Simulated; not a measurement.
## O on monolayer 1H MoS2, one in a 1x1 cell, started at the site 'top S'

Host crystal: monolayer 1H MoS2, with a band gap (PBE, scalar-relativistic without spin-orbit coupling).

These are PBE (plane waves to 420 eV, PAW) values and carry that method's errors.

Slab: 4 atoms; k 6x6x1, smearing 0.01 eV, dipole-corrected; 1 atoms held, the rest relaxed; symmetry of the start imposed; spin-polarised, no spin-orbit, no U, no dispersion correction. The starting moment vanished. At the end it is bonded to S. In PBE it is, or lies within 0.03 eV of, the lowest of the starts that converged.

* **adsorption energy against ½ O2(g)**: -0.29 eV
* **gap of the slab on its k-mesh**: 1.38 eV
* **highest filled level below the top vacuum level**: 8.44 eV
* **change of the step from the bottom to the top vacuum level, against the clean slab**: 2.78 eV
* **energy released by relaxation**: 1.29 eV
* **height of the binding atom over the mean of the host atoms within 0.3 Å of the top one**: 1.471 Å
* **magnetic moment of the cell**: 0.00 μB
* **distance from the binding atom to each host atom of the cell (nearest image only)**: top S at 1.47 Å, Mo at 3.52 Å, bottom S at 4.55 Å
* **largest move of a host atom**: 0.04 Å
* **cost**: very roughly 50 core-seconds

A negative adsorption energy means that the adsorbate is more stable on the surface than in its reference.
